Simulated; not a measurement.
Effect of uniaxial strain ε_zz = −1.00 % on CdS

The reference is CdS in the zinc blende structure (space group F-43m, No. 216; a = 5.927 Å). Axes: x, y, z lie along the cube axes.

Perturbation: the cell is compressed by 1.00 % along z with no lateral relaxation; the atoms relax in the strained cell.

Calculations: Kohn–Sham DFT with the PBE functional, run with PAW and 420 eV plane waves, without spin-orbit coupling. Settings: 10×10×10 k-points, 0.05 eV Fermi–Dirac smearing.

```json
[
 {"quantity": "volume per atom", "base": "26.02 Å³", "changed": "25.76 Å³", "shift": "-0.26 Å³"},
 {"quantity": "shortest interatomic distance", "base": "2.566 Å", "changed": "2.558 Å", "shift": "-0.0085 Å"},
 {"quantity": "energy relative to the base (free energy F)", "base": "0 meV/atom", "changed": "+0.5 meV/atom", "shift": "+0.5 meV/atom"},
 {"quantity": "pressure (mean of the normal stresses, compression positive)", "base": "0.00 GPa", "changed": "0.55 GPa", "shift": "+0.55 GPa"},
 {"quantity": "band gap", "base": "1.04 eV", "changed": "1.04 eV", "shift": "0.00 eV"},
 {"quantity": "gap character", "base": "direct at Γ", "changed": "direct at Γ", "shift": "–"},
 {"quantity": "electron mass", "base": "0.12 mₑ (at Γ)", "changed": "0.12 mₑ (at Γ)", "shift": "–"},
 {"quantity": "valence-band top at Γ (three highest levels, from the VBM)", "base": "0.00, 0.00, 0.00 eV", "changed": "0.00, -0.03, -0.03 eV", "shift": "–"},
 {"quantity": "stress (xx, yy, zz, yz, xz, xy; compression positive)", "base": "–", "changed": "(0.48, 0.48, 0.67, 0.00, 0.00, 0.00) GPa", "shift": "–"}
]
```

Effective masses come from finite differences of ±0.01 Å⁻¹. No phonon test of stability was made. Labels are those of the standard path for the cell's own space group.
